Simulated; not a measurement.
Surface: wurtzite AlN(10-10), 3x2 cell, 3 double layers, lowest double layer fixed; cell 9.3 x 10.0 Å; two cation sites carry NH2 and two anion sites H; about 8 Å thick from the lowest layer up to the N atoms of the NH2 groups, 24 atoms held. The numbers are results of PBE-D3(BJ) (plane waves to 420 eV, PAW), not measurements. k mesh 1 x 1 x 1. The slab states were run without spin polarisation. A thicker slab, a larger cell or a denser mesh can move such energies by a tenth of an eV or more. All energies are electronic energies at 0 K, without vibrations. Each state was relaxed from one prepared geometry.

One TMA a cell is brought to wurtzite AlN(10-10) with two NH2 and two H. Relaxed positions of the molecule and some of the surface atoms around it (not all are listed; the surface Al that carries N(72) is left out):

```
atom     x (Å)  y (Å)   z (Å)
------  ------  -----  ------
N(0)     0.005  1.831   7.185
N(12)    0.007  6.855   7.240
Al(13)   0.026  5.021   7.330
Al(14)   1.502  7.395   6.393
N(36)    3.121  6.819   7.215
Al(50)  -1.534  2.493   6.436
N(51)   -1.535  4.389   6.410
Al(61)  -3.111  4.902   7.306
N(72)    3.086  4.364   9.037
H(73)    3.010  3.336   8.957
H(74)    4.067  4.526   9.361
N(75)   -3.327  4.575   9.113
H(76)   -3.202  3.598   9.386
H(77)   -2.819  5.140   9.790
H(78)    3.069  7.115   8.197
Al(a0)   1.737  5.087  10.185
C(a1)    1.743  7.071  10.216
H(a2)    1.204  7.506   9.361
H(a3)    1.245  7.425  11.132
H(a4)    2.766  7.488  10.255
C(a5)    1.763  4.194  11.945
H(a6)    2.661  4.485  12.513
H(a7)    0.897  4.467  12.569
H(a8)    1.773  3.095  11.874
C(a9)   -0.038  4.240   9.308
H(a10)   0.432  3.298   9.636
H(a11)  -0.485  4.739  10.188
H(a12)  -0.951  3.812   8.865
```

### Question
What is the adsorption energy against the free TMA and the slab before, and how much of it is dispersion?

### Answer
-2.15 eV (negative: bound); the D3 term gives -0.79 eV of it. Bonds to the surface: Al(13)-C(a9) 2.13 Å, N(72)-Al(a0) 1.91 Å.

Here TMA is trimethylaluminium monomer, Al(CH3)3.
